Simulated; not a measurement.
Start from MgTe in the zinc blende structure (space group F-43m, No. 216; a = 6.5094 Å). Axes: x, y, z lie along the cube axes.

Calculations: plane-wave PAW DFT at the PBE level (unnamed code 420 eV), spin-orbit coupling left out.

For the base:

The valence-band top at Γ is 0.00, 0.00, 0.00 eV and the band gap is 2.33 eV. The pressure is -0.01 GPa.

The change: biaxial strain +1.50 %, plane normal [001], relaxed out of plane (Cartesian); in-plane vectors clamped, the third vector and the atoms free.

Q: Estimate the effect on the valence-band top at Γ, band gap, pressure and hole mass.

A: The valence-band top at Γ (three highest levels, from the VBM) becomes 0.00, -0.09, -0.09 eV (base: 0.00, 0.00, 0.00 eV); the band gap drops by 0.11 eV to 2.22 eV; the pressure (mean of the normal stresses, compression positive) decreases by 0.33 GPa to -0.34 GPa; the hole mass comes out as 0.20 mₑ out of plane, 0.89 mₑ in plane (at Γ).

With Te present, leaving out spin-orbit coupling can change the band edges. Masses are band curvatures over ±0.01 Å⁻¹ around the edge. Stability against distortions was not tested.
